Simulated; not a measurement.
**Response to strain in PbO2**

Start from PbO2 in the rutile structure (space group P4_2/mnm, No. 136; a = 4.998 Å, c = 3.411 Å).

Strains are applied to the cell and any free atomic positions relax.

The values are results of PBEsol, PAW, 420 eV (no spin-orbit coupling), not measurements.

Notes on the quantities. pressure: mean of the normal stresses, compression positive; energy relative to the base: free energy F.

```json
[
 {"case": "base", "volume per atom": "14.20 Å³", "pressure": "0.0 GPa", "energy relative to the base": "0 meV/atom"},
 {"case": "isotropic strain −3.00 %", "volume per atom": "12.96 Å³", "pressure": "[?]", "energy relative to the base": "[?]"},
 {"case": "isotropic strain −2.40 %", "volume per atom": "13.21 Å³", "pressure": "12.0 GPa", "energy relative to the base": "+35 meV/atom"},
 {"case": "isotropic strain −1.80 %", "volume per atom": "13.45 Å³", "pressure": "8.6 GPa", "energy relative to the base": "+19 meV/atom"},
 {"case": "isotropic strain −1.20 %", "volume per atom": "13.70 Å³", "pressure": "5.4 GPa", "energy relative to the base": "+8.3 meV/atom"},
 {"case": "isotropic strain −0.60 %", "volume per atom": "13.95 Å³", "pressure": "2.6 GPa", "energy relative to the base": "+2.1 meV/atom"}
]
```

Task: Complete the table.

Result: 
- isotropic strain −3.00 %, pressure: 15.8 GPa
- isotropic strain −3.00 %, energy relative to the base: +56 meV/atom

A case with no gap was solved on a k-mesh chosen for an insulator, which is coarse for it. Stability against distortions was not tested. The final runs are not spin-polarised.
